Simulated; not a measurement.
## MgSe (model structure, started from the alpha GeTe type, Fm-3m, No. 225, 2 atoms in the cell)

Computed with PBE-D3(BJ) (PAW).

Run with plane-wave cutoff 500 eV, 12×12×12 k mesh, Fermi–Dirac smearing 0.05 eV, scalar-relativistic PAW data made under PBE.

Cell (relaxed at this level):

```
CELL_PARAMETERS angstrom
      1.91763     1.10715     3.13148
     -1.91763     1.10715     3.13148
      0.00000    -2.21429     3.13148
ATOMIC_POSITIONS crystal
  Mg 0.75000 0.75000 0.75000
  Se 0.25000 0.25000 0.25000
```

For MgSe (model structure, started from the alpha GeTe type, Fm-3m, No. 225, 2 atoms in the cell), the band gap comes out as 1.85 eV (on the SCF k mesh).

Spin–orbit coupling is not included.

Computed values are for the static lattice.

It cost roughly 18 core-seconds of CPU time.

A model structure was made by putting elements into a prototype or built by hand; here it ended with the formula and space group of a phase in our tables.
